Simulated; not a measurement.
## AlAs, response to strain

The reference is AlAs in the zinc blende structure (space group F-43m, No. 216; a = 5.7284 Å). Axes: x, y, z lie along the cube axes.

Strains are applied to the cell and any free atomic positions relax; under biaxial strain the out-of-plane vector relaxes too.

Levels (PAW): PBE (420 eV, spin-orbit coupling left out); PBEsol (420 eV, without spin-orbit coupling).

The base cell above is that of PBE; each level relaxes its own structures.

| case | band gap, PBE | band gap, PBEsol |
|---|---|---|
| biaxial strain +3.74 %, plane normal [001], relaxed out of plane | 1.15 eV | 0.97 eV |
| biaxial strain +3.56 %, plane normal [111], relaxed out of plane | 1.09 eV | 1.12 eV |
| isotropic strain −1.79 % | 1.41 eV | 1.25 eV |
| tensor shear ε_yz = −0.72 % | 1.43 eV | 1.27 eV |
| tensor shear ε_xy = −1.81 % | 1.28 eV | 1.11 eV |

The two levels differ by at most about 0.18 eV. They disagree on the order of biaxial strain +3.56 %, plane normal [111], relaxed out of plane and biaxial strain +3.74 %, plane normal [001], relaxed out of plane and of 1 more pair.

Stability against distortions was not tested.
